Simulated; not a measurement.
Start from SiC in the wurtzite structure (space group P6_3mc, No. 186; a = 3.092 Å, c = 5.074 Å).

Calculations: PBE/PAW, without spin-orbit coupling.

Before the change:

* **Indirect gap Eg (Γ to K)**: 2.31 eV
* **Smallest direct gap**: 3.94 eV
* **Valence-band top at Γ**: 0.00, 0.00, -0.11 eV

Now apply this change: the cell is scaled by 0.9700 in all directions; the atoms relax in the strained cell.

Task: What does the calculation give for the mean deformation potential ΔEg/Δln V of the indirect gap, smallest direct gap and valence-band top at Γ after the change?

Result: The mean deformation potential ΔEg/Δln V of the indirect gap amounts to +1.9 eV (the gap narrows on compression, 2.31 eV → 2.13 eV); the smallest direct gap goes up by 0.18 eV (3.94 eV → 4.12 eV); the valence-band top at Γ (three highest levels, from the VBM) goes from 0.00, 0.00, -0.11 eV to 0.00, 0.00, -0.12 eV.

No phonon test of stability was made.
